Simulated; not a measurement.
**Several settings converged on LuSi₂Os₂ (I4mm, 5 atoms in the cell)**

```
Lu(SiOs)2
1.0
   -2.08429     2.08429     4.72882
    2.08429    -2.08429     4.72882
    2.08429     2.08429    -4.72882
Lu Si Os
1 2 2
Direct
  0.00529   0.00529   0.00000
  0.62815   0.62815   0.00000
  0.37185   0.37185   0.00000
  0.75000   0.25000   0.50000
  0.25000   0.75000   0.50000
```

Base method: PBEsol, default PAW files made with PBE (plane waves).

Base settings: basis.ecutwfc = 420 eV; kpoints.mp_grid.grid = 9 9 9; hamiltonian.xc = pbesol; hamiltonian.pseudopotentials = {kind: paw} (the program's default PAW files); scf.occupations.method = gaussian; scf.occupations.width = 0.1 eV.

The count of work is k-points × plane waves × bands × iterations; it is no time. Core times come from one kind of shared machine, to one figure; runs under 30 s give none.

**The k-point mesh at a smearing width of 0.02 eV**

In this ladder: scf.occupations.width = 0.02 eV.

Only quantities that move along the ladder and can be compared are tabulated.

```csv
kpoints.mp_grid.grid,free energy less the last step's (meV/atom),pressure (GPa),largest difference of a force vector from the last step's (eV/Å),count of work / last,core time / last (rough)
4 4 4,-7.34,-4.02,0.124,0.014,–
5 5 5,-3.99,-4.04,0.044,0.019,–
6 6 6,-2.18,-3.98,0.104,0.031,–
8 8 8,-0.28,-3.87,0.046,0.071,–
12 12 12,0.15,-3.88,0.005,0.20,0.2
18 18 18,0.00,-3.89,0.010,0.50,0.5
22 22 22,0.00,-3.89,0.000,1.0,1
```

Coarsest kpoints.mp_grid.grid that holds the forces within 0.02 eV/Å of the last step, with all finer ones: 12 12 12, at 0.20 of the last step's count of work and about 0.2 of the last step's time; the step before is off by 0.046 eV/Å.

Coarsest kpoints.mp_grid.grid that holds the free energy within 1 meV/atom of the last step, with all finer ones: 8 8 8, at 0.071 of the last step's count of work; the step before is off by 2.2 meV/atom.

Coarsest kpoints.mp_grid.grid that holds the pressure within 0.05 GPa of the last step, with all finer ones: 8 8 8, at 0.071 of the last step's count of work; the step before is off by 0.10 GPa.

**The width of Fermi-Dirac smearing**

In this ladder: kpoints.mp_grid.grid = 15 15 15; scf.occupations.method = fermi_dirac.

Narrow widths need finer meshes than wide ones.

Only quantities that move along the ladder and can be compared are tabulated; pressure and forces are left out.

| scf.occupations.width | free energy less the last step's (meV/atom) | energy extrapolated to zero width less the last step's (meV/atom) | core time / last (rough) |
|---|---|---|---|
| 1 eV | -875.29 | 84.93 | 1 |
| 0.5 eV | -195.95 | 1.25 | 1 |
| 0.3 eV | -66.25 | -2.90 | 1 |
| 0.1 eV | 0.00 | 0.00 | 1 |

Widest scf.occupations.width that holds the free energy within 5 meV/atom: not settled: the last two steps still differ by 66 meV/atom, over half the tolerance, so the ladder does not show it.

Widest scf.occupations.width that holds the energy extrapolated to zero width within 2 meV/atom: not settled: the last two steps still differ by 2.9 meV/atom, over half the tolerance, so the ladder does not show it.

The extrapolation to zero width removes most of the smearing's effect on the energy.

On the base run: the starting cell comes from a database of computed structures (which also holds hypothetical and non-ambient phases and stackings), without a prior relaxation at this level. Its lattice was rescaled by up to half a per cent. One atom was moved a little off its site on purpose. Spin polarisation is off. In the base run, with a pressure of about -4 GPa the cell is away from its equilibrium volume at this level. The program's pressure includes its estimate of the finite-basis (Pulay) stress.

Left out of this page: 2 runs of the series outside the window shown, repeating another row's setting, or not comparable.

Keys are those of the program.
